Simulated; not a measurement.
We consider CsCl-type AlPd (structure not from a measured cell), described by LDA (PAW).

The input as run:

Input:
```yaml
crystal:
  lattice:
    - [2.995602873, 0.0, 0.0]
    - [0.0, 2.995602873, 0.0]
    - [0.0, 0.0, 2.995602873]
  atoms:
    - { symbol: Al, position: [0.0, 0.0, 0.0] }
    - { symbol: Pd, position: [0.5, 0.5, 0.5] }
basis:
  ecutwfc: 520
  ecutrho_ratio: 4
  xc_grid: 2
kpoints:
  mp_grid: { grid: [18, 18, 18] }
hamiltonian:
  xc: lda
  dispersion: none
  pseudopotentials: { paw: { folder: ./paw }, kind: paw }
scf:
  occupations: { method: fermi_dirac, width: 0.05 }
output:
  forces: true
  stress: true
  eigenvalues: true
relax:
  f_tol: 0.004
  escape_saddle: false
  max_steps: 80
```

From the output:

```
WARN output.stress: scf.convergence.dr2_threshold = 1e-7 eV (the SCF's general default) is looser than the 2e-10 eV advised for a printed stress (1e-10 eV for …
Relaxation: its limit of steps is 80 (relax.max_steps)
Crystal: 2 atoms, lattice volume = 26.881 Å³
Basis set: ecut = 520 eV, 739 PW (Γ), exchange–correlation on 48×48×48 points (8 copies of the dense FFT grid, shifted against one another)
Bands: 15, of which v1, the nominal top of the filled ones, is band 11 counted from 1 (10 counted from 0)
Symmetry: 48 space group operations
Space group: Pm-3m (ITA 221), of the structure as read, at distance tolerance 3.0e-5 Å
k-points: 220 of 5832
Initial density: superposition of atomic densities (chi_scale 0.1, normalization cell, long waves kept (reshape's long-wave potential 0.00 eV rms))
Functional: x = slater, c = lda
SCF iter   1: F=—  HF=-7362.595312 eV  |F-HF|=—  |Δ(HF+E_count)|=         —  Δρ=2.13e-1  dr2=1.58e1
SCF iter   2: F=—  HF=-7360.695587 eV  |F-HF|=—  |Δ(HF+E_count)|=    1.90e0  Δρ=1.29e-1  dr2=6.22e0
  ...
SCF iter   6: F=—  HF=-7359.344500 eV  |F-HF|=—  |Δ(HF+E_count)|=   7.92e-6  Δρ=2.22e-5  dr2=1.08e-7
SCF iter   7: F=-7359.344500 eV  HF=-7359.344500 eV  |F-HF|=5.28e-11  |Δ(HF+E_count)|=   4.37e-8  Δρ=5.79e-7  dr2=7.40e-11
SCF 1 converged in 7 iterations: F = -7359.344500 eV  dr2 = 7.40e-11
relax step   1: F+E_penalty+E_count = -7359.34449961 eV  Δ(F+E_penalty+E_count) = +0.000e0 eV  max|allowed force component| = 5.078e-30 eV/Å  Δτ_max = 0.0000 Å  (7 SCF iters, accepted)
SCF converged after 7 iterations
Free energy (F): -7359.344500 eV
Internal energy: -7359.339673 eV  (E = F + TS)
E sigma→0 (E₀):  -7359.342086 eV
Fermi energy:    16.501447 eV
--- Forces (eV/Å), atoms counted from 1 ---
  atom   1  Al    -0.00000000     0.00000000    -0.00000000
  atom   2  Pd     0.00000000    -0.00000000    -0.00000000
--- Stress (GPa, compression-positive) ---
        3.869993      -0.000000       0.000000
       -0.000000       3.869993       0.000000
        0.000000       0.000000       3.869993
  P = ⅓ Tr σ = 3.8700 GPa (38.700 kbar)
```

The cell is one volume of an energy–volume scan, off the minimum.

The PAW data were made under PBE.

Note: the relaxation could not lower the start's symmetry, so the cell can be a saddle point above a distorted one.

The program is an electronic-structure code.
